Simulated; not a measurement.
Input and output of a self-consistent single point for a (001) slab of Y (cut from a parent of space group no. 194; 4 atoms in the cell) (unnamed code).

Method: PBE (plane waves, PAW; the unnamed code).

```
CELL_PARAMETERS angstrom
      3.63905     0.00000     0.00000
     -1.81953     3.15151     0.00000
      0.00000     0.00000    22.56921
ATOMIC_POSITIONS crystal
  Y  0.66667 0.33333 0.43672
  Y  0.33333 0.66667 0.31016
  Y  0.66667 0.33333 0.68984
  Y  0.33333 0.66667 0.56328
```

Reference input (self-consistent single point, DFT, PBE, plane waves, default PAW files): basis.ecutwfc = 420 eV; kpoints.mp_grid.grid = 10 10 1; hamiltonian.xc = pbe; hamiltonian.pseudopotentials = {kind: paw} (the program's default PAW files); scf.occupations.method = gaussian; scf.occupations.width = 0.1 eV. This run's input differs from it in these lines:

Unnamed-code input:
```diff
@@ -13,3 +13,3 @@
 kpoints:
-  mp_grid: { grid: [10, 10, 1] }
+  mp_grid: { grid: [7, 7, 1] }
 hamiltonian:
```

Output (repeated stretches shortened):

```
SCF iter   1: F=—  HF=-15393.247296 eV  |F-HF|=—  |Δ(HF+E_count)|=         —  Δρ=2.93e-3  dr2=2.71e-1  ethr=1.77e-3  ⟨swp⟩=7.6  Hψ=903  notcnv=0
all-band conjugate gradients solve this SCF's bands
preconditioner: auto → LDOS
SCF iter   2: F=—  HF=-15393.241722 eV  |F-HF|=—  |Δ(HF+E_count)|=   5.57e-3  Δρ=1.00e-3  dr2=6.11e-3  ethr=6.15e-4  ⟨swp⟩=1.0  Hψ=280  notcnv=0
   [... lines left out ...]
SCF iter   5: F=—  HF=-15393.241556 eV  |F-HF|=—  |Δ(HF+E_count)|=   1.36e-5  Δρ=4.27e-5  dr2=1.43e-5  ethr=3.67e-7  ⟨swp⟩=2.0  Hψ=355  notcnv=0
SCF iter   6: F=—  HF=-15393.241622 eV  |F-HF|=—  |Δ(HF+E_count)|=   6.59e-5  Δρ=1.57e-5  dr2=1.00e-6  ethr=3.25e-8  ⟨swp⟩=2.4  Hψ=335  notcnv=0
SCF iter   7: F=—  HF=-15393.241623 eV  |F-HF|=—  |Δ(HF+E_count)|=   5.14e-7  Δρ=5.86e-6  dr2=2.28e-7  ethr=2.27e-10  ⟨swp⟩=8.4  Hψ=985  notcnv=0
SCF iter   8: F=-15393.241623 eV  HF=-15393.241623 eV  |F-HF|=4.15e-8  |Δ(HF+E_count)|=   2.29e-8  Δρ=2.14e-6  dr2=6.76e-8  ethr=2.27e-10  ⟨swp⟩=4.5  Hψ=719  notcnv=0
SCF 1 converged in 8 iterations: F = -15393.241623 eV  dr2 = 6.76e-8
Free energy (F): -15393.241623 eV
Internal energy: -15393.190470 eV  (E = F + TS)
E sigma→0 (E₀):  -15393.216047 eV
Entropy (-TS):   -0.051153 eV (-12.788 meV/atom)
Fermi energy:    3.292263 eV
--- Forces (eV/Å), atoms counted from 1 ---
  atom   1  Y     -0.00000000     0.00000000    -0.21469260
  atom   2  Y      0.00000000     0.00000000     0.13304350
  atom   3  Y     -0.00000000    -0.00000000    -0.13304350
  atom   4  Y      0.00000000    -0.00000000     0.21469260
--- Stress (GPa, compression-positive) ---
       -0.811687      -0.000000      -0.000000
       -0.000000      -0.811687      -0.000000
       -0.000000       0.000000      -0.325585
  P = ⅓ Tr σ = -0.6497 GPa (-6.497 kbar)
  The stress holds the Pulay correction. Without it, at fixed plane waves, as pw.x and ABINIT print it: P = -0.6515 GPa
```

The run converged in 8 iterations. Against the reference run the free energy hardly moves (within 1 meV/atom) and the largest force goes from 0.184 to 0.215 eV/Å.

The starting cell has typed, rounded lattice constants, without a prior relaxation at this level. The slab is cut from that crystal, and its faces are unrelaxed. Its lattice was rescaled by up to half a per cent.
